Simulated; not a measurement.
KTaO3: response to strain

The reference is KTaO3 in the cubic perovskite structure (space group Pm-3m, No. 221; a = 3.985 Å). Axes: x, y, z lie along the cube axes.

Strains are applied to the cell and any free atomic positions relax; under biaxial strain the out-of-plane vector relaxes too.

Computed with an electronic-structure code, PBEsol, PAW, cutoff 420 eV, without spin-orbit coupling.

Notes on the quantities. energy relative to the base: free energy F.

| biaxial strain, plane normal [111], relaxed out of plane (%) | energy relative to the base (meV/atom) |
|---|---|
| 0 | 0.0 |
| 0.5 | 0.7 |
| 1 | 2.9 |
| 1.5 | 6.3 |
| 2 | ? |
| 2.5 | 17.3 |

**Question.** Fit ΔE = Aε² + Bε³ (ε in %) to the rows shown and predict the withheld row.

**Answer.** Least squares on the printed values gives A = 2.89 and B = -0.049 meV/atom (largest residual 0.1 meV/atom); this predicts 11.2 meV/atom, and the run gives 11.2 meV/atom, in agreement.

The strained cells keep the symmetry R-3m, which fixes every atom on its site, so polar off-centring of the ions was excluded. Whether these cells are dynamically stable was not tested.
